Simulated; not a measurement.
## Element substitutions in GaSe

Start from GaSe in the beta-GaS type structure (space group P6_3/mmc, No. 194; a = 3.705 Å, c = 15.508 Å).

Each row replaces one element on all its sites; cell and atoms are relaxed.

Computed with PBEsol-D3(BJ) (PAW, spin-orbit coupling left out).

### Question
Only one of these has no band gap. Which?
(A) Ga → Cd
(B) Se → Os
(C) Ga → B

### Answer
B, Se → Os. Computed: Ga → B: 1.03 eV; Se → Os: zero; Ga → Cd: 0.50 eV

Swap products start from the parent's structure and symmetry; they can be hypothetical, and stability was not tested. In the Ga → Cd product, the metal–metal pairs of GaSe came apart on relaxation and each Cd ended bonded to four Se, so its gap is not that of a GaSe-type layer. In the Se → Os product, the layers closed up on relaxation and joined through Os–Os bonds of 2.62 Å, so its missing gap is that of a dense metal, not of separate GaSe-type layers. Run without spin polarisation: GaOs.
